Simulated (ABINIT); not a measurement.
Input and output of a self-consistent single point for a sheet of ZrSe2 (3 atoms in the cell) (ABINIT).

Method of the run: Wu-Cohen GGA, PAW (JTH v2.0 PBE PAW, files made for PBE) (plane waves; ABINIT).

```yaml
crystal:
  lattice:
    - [3.81260, 0.00000, 0.00000]
    - [-1.90630, 3.30181, 0.00000]
    - [0.00000, 0.00000, 17.09987]
  atoms:
    - { symbol: Zr, position: [0.99352, 0.98987, 0.50139] }
    - { symbol: Se, position: [0.34090, 0.67284, 0.58953] }
    - { symbol: Se, position: [0.66558, 0.33729, 0.40908] }
```

Reference input (self-consistent single point, DFT, PBEsol, plane waves, PAW (JTH v2.0 PBE PAW, files made for PBE)): pseudos = [Zr.GGA_PBE-JTH.xml, Se.GGA_PBE-JTH.xml]; ecut = 20 Ha; pawecutdg = 40 Ha; pawxcdev = 0; ixc = -116133; occopt = 6; tsmear = 0.2 eV; ngkpt = 4 4 1; nshiftk = 1; shiftk = 0 0 0; potentials = JTH v2.0 PBE PAW; nband = 17. This run's input differs from it in these lines:

```diff
@@ -19,3 +19,3 @@
 pawxcdev 0
-ixc -116133
+ixc 23
 occopt 6
```

Output, abridged:

```
--- !BeginCycle
solver: {iscf: 17, nstep: 50, nline: 4, wfoptalg: 10, }
tolerances: {toldfe: 1.00E-09, }
...

     iter   Etot(hartree)      deltaE(h)  residm     nres2
 ETOT  1  -66.855037722847    -6.686E+01 6.404E-02 1.188E+01
 ETOT  2  -66.873672021163    -1.863E-02 6.696E-03 1.978E+00
 ETOT  3  -66.869753191993     3.919E-03 6.807E-04 2.813E-01
 ETOT  4  -66.869575816097     1.774E-04 1.807E-03 1.403E-02
 ETOT  5  -66.869455464526     1.204E-04 2.503E-04 3.447E-03
   [... 16 lines left out ...]
 ETOT 22  -66.869231048366    -2.812E-09 1.990E-06 5.413E-10
 ETOT 23  -66.869231050486    -2.120E-09 5.073E-07 1.258E-10
 ETOT 24  -66.869231050871    -3.849E-10 1.209E-06 3.779E-11
 ETOT 25  -66.869231050913    -4.188E-11 3.078E-07 2.132E-11
 At SCF step   25, etot is converged :
  for the second time, diff in etot=  4.188E-11 < toldfe=  1.000E-09

 Cartesian components of stress tensor (hartree/bohr^3)
  sigma(1 1)=  1.38100202E-05  sigma(3 2)=  3.00202980E-06
  sigma(2 2)=  1.80839625E-05  sigma(3 1)=  7.35572691E-06
  sigma(3 3)= -9.30107083E-07  sigma(2 1)= -2.77257300E-06

 ----iterations are completed or convergence reached----

 reduced coordinates (array xred) for    3 atoms
      -0.006480000000     -0.010133000000      0.501393000000
       0.340904000000      0.672841000000      0.589529000000
       0.665576000000      0.337292000000      0.409079000000
 cartesian forces (eV/Angstrom) at end:
    1      0.01999084741464    -0.03779353210075    -0.47989456825131
    2     -0.10425311583232    -0.01919893163163     0.26848635734148
   [... lines left out ...]
 Fermi (or HOMO) energy (hartree) =  -0.08110   Average Vxc (hartree)=  -0.15070
   [... lines left out ...]
'-kT*entropy'       :  1.43429012981980E-04
total_energy        : -6.68692292393056E+01
total_energy_eV     : -1.81960426525308E+03
...

-Cartesian components of stress tensor (GPa)         [Pressure= -3.0366E-01 GPa]
- sigma(1 1)=  4.06304753E-01  sigma(3 2)=  8.83227511E-02
- sigma(2 2)=  5.32048457E-01  sigma(3 1)=  2.16412921E-01
- sigma(3 3)= -2.73646905E-02  sigma(2 1)= -8.15719001E-02

 Calculation completed.
```

The run converged in 25 iterations. Against the reference run the largest force hardly changes (0.480 to 0.482 eV/Å) and the gap on the mesh hardly changes (0.535 to 0.540 eV).

The starting cell was generated: these elements placed on a structure prototype, without a prior relaxation; it need not be a known phase or ordering of this composition. Its atoms were displaced at random. The potentials were made for another functional than the one used.

Cost on one core of a shared machine: roughly 1 min.
